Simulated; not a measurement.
Consider interstitial Cu in K2GeF6 (P6_3mc), charge state +1. The step: several atoms move together, Cu the farthest (a rearrangement that moves the defect's centre by under 1 Å); the atom moves 0.96 Å along (0.16, 0.16, 0.00) of the unit cell; the moving atom starts with neighbours 2 F at 1.90, F at 2.37, F at 2.39 Å and ends with 2 F at 1.90, F at 2.37, F at 2.39 Å. DFT values are from the program (plane-wave PAW, 420 eV unless said) in a cell of 72 host sites, spin-restricted, static, with no finite-size correction. The charge state is imposed; whether it is stable for some Fermi level was not computed. Sites that were not tried may lie lower. For the PBE band: the saddle point's order was not checked, and it lies on a symmetry element of the cell, where a band can be held.

| Level | Forward barrier (eV) | Cost of the band or of the saddle's single point |
|---|---|---|
| CHGNet universal potential (has no charge state), its own band | 0.02 | - |
| PBE, the Γ point alone, band relaxed | 0.08 | roughly 21 core-minutes |
| PBE, a 2×2×2 k-point mesh shifted by half a step along c, same geometries | 0.07 | roughly 5 core-minutes |

The program is a quantum-chemistry and plane-wave code.
